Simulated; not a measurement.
We look at the reaction energy. Reaction: 3/5 Li(BN)8 (C2/m) + Li (bcc) → 8/5 Li(BN)3 (P-62m). The sign is products less reactants.

Li(BN)3 (P-62m), 14 atoms in the cell; this is a structure built by hand that this text hasn't matched to a measured one; metallic (partly filled levels) with PBE, k-point mesh 10×10×6 on the run's own vectors.
```
CELL_PARAMETERS angstrom
      0.00000     3.81391     2.20198
      0.00000    -3.81391     2.20198
      7.20150     0.00000     0.00000
ATOMIC_POSITIONS crystal
  B  0.18294 0.18294 0.00000
  N  0.18807 0.85473 0.00000
  N  0.85113 0.85113 0.50000
  B  0.86087 0.52143 0.50000
  B  0.52140 0.85986 0.00000
  N  0.52140 0.52140 0.00000
  N  0.19173 0.52143 0.50000
  B  0.18200 0.18200 0.50000
  B  0.85986 0.52140 0.00000
  N  0.85473 0.18807 0.00000
  N  0.52143 0.19173 0.50000
  B  0.52143 0.86087 0.50000
  Li 0.52151 0.52151 0.26774
  Li 0.52151 0.52151 0.73226
```

Li(BN)8 (C2/m), 17 atoms in the cell; this is a structure built by hand that this text hasn't matched to a measured one; metallic (partly filled levels) with PBE, k-point mesh 8×8×5 on the run's own vectors.
```xyz
17
Lattice="4.3376 -2.5191 -0.4537 -4.3376 -2.5191 0.4537 0.7344 0.0000 -6.5566" Properties=species:S:1:pos:R:3 pbc="T T T"
B     -3.9224    -2.5191     0.5430
N     -0.3304    -3.7827     0.0685
N     -4.3570    -2.5191    -3.0011
B     -0.7446    -3.7692    -3.4903
B      0.3951    -2.5191     0.0104
N     -0.3304    -1.2555     0.0685
N     -0.0234    -2.5191    -3.5331
B     -0.7446    -1.2691    -3.4903
B     -1.7685    -3.7691     0.3472
N     -2.4897    -2.5191     0.3899
N      2.1550    -1.2636    -3.6654
B     -2.9082    -2.5191    -3.1534
B     -1.7685    -1.2691     0.3472
N      1.8440    -2.5191    -0.1420
N      2.1550    -3.7746    -3.6654
B      1.4094    -2.5191    -3.6862
Li     3.0808    -2.5191    -2.0253
```

Li (bcc, Im-3m), 1 atom in the cell, k-point mesh 24×24×24 on the run's own vectors. Conventional cell: a = 3.3221 Å, b = 3.3221 Å, c = 3.3221 Å, α = 90.00°, β = 90.00°, γ = 90.00°.

Plane-wave PAW calculations with the program, its default PAW set, cutoff 420 eV, 500 eV for r2SCAN. The structures are at rest with PBE+D3(BJ); other levels are single points on them. Neutral cells; Fermi-Dirac smearing of at most 0.10 eV in the solids, energies taken to zero width. The lattices are those relaxed with PBE+D3(BJ), so at other levels the solids can be strained, which adds to the spread. Larger cells are relaxed on a coarser mesh till forces fall under 0.03 eV/Å, which some starts already meet. A dispersion term (D3(BJ), or D4 for r2SCAN) was computed beside these levels and is taken off wherever the name lacks it. Static lattices, no vibrational contributions. The structures are the rest points that the relaxations reached, not proven lowest.

Give the value at the level PBE.

1.29 eV, for 3/5 Li(BN)8 (C2/m) + Li (bcc) → 8/5 Li(BN)3 (P-62m).

How does the value move with the functional?


```
Level      value (eV)  less PBE
---------  ----------  --------
r2SCAN           1.50      0.21
r2SCAN+D4        1.53      0.24
```

The levels shown span 0.24 eV, from PBE (1.29) to r2SCAN+D4 (1.53).
